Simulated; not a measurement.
```xyz
8
Lattice="2.4193 1.3968 4.4809 -2.4193 1.3968 4.4809 0.0000 -2.7936 4.4809" Properties=species:S:1:pos:R:3 pbc="T T T"
Ir     0.0000     0.0000     0.0000
Ir     0.0000     0.0000     6.7213
F      1.6531     0.0696     7.8415
F     -1.6531    -0.0696     5.6011
F     -0.8868     1.3968     7.8415
F      0.8868    -1.3968     5.6011
F     -0.7663    -1.4664     7.8415
F      0.7663     1.4664     5.6011
```

No spin polarisation.

Level of theory: r2SCAN, no spin-orbit coupling. k-mesh 8×8×8 (Γ-centred); smearing 0.05 eV (Fermi–Dirac).

Question: Predict the pressure and hole mass.

Answer: The pressure (mean of the normal stresses, compression positive) is 5.20 GPa and the hole mass comes out as 1.9 mₑ along c, 2.4 mₑ across (at Γ).

Spin-orbit coupling, missing from the scalar runs, can matter with Ir. The levels and masses belong to the bands next to the band gap. The cells carry an imposed strain or load. Masses are band curvatures over ±0.01 Å⁻¹ around the edge. Stability against distortions was not tested. The cell was made from IrF3 (space group R-3c, No. 167) by this change: isotropic strain −2.06 %.
